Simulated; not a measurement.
SiC3 (model structure, P-4m2, No. 115, 4 atoms in the cell) was calculated with G0W0@PBEsol (plane waves, hard PAW, contour deformation).

The same calculation (at the PBEsol cell, 7.934 Å³/atom) with different numerical settings; throughout: response cutoff 100 eV, empty bands 132:

```
run   k mesh  quasiparticle gap on the mesh (eV)  quasiparticle gap at Γ (eV)   rough time
---  -------  ----------------------------------  ---------------------------  -----------
1      4×4×4                               2.208                        2.546    50 core-s
2      6×6×4                               2.248                        2.565   2 core-min
3    10×10×6                               2.074                        2.566  60 core-min
```

In the column quasiparticle gap on the mesh (eV) the first row differs from the last by +0.134 and the next to last by +0.174.

These differences come mostly from which k-points each mesh holds: the lowest conduction state is found at (0.5, 0.5, 0) on the two coarser meshes and at (0.4, 0.4, 0) on the densest, nearer the true band minimum. The gap at Γ, a point of all three meshes, hardly moves.

The last row is no converged limit: other settings stay fixed.

A model structure was made by putting elements into a prototype or built by hand; it is no filed structure, need not be a known phase, and can be a saddle point held by its symmetry.

The program is an electronic-structure code.
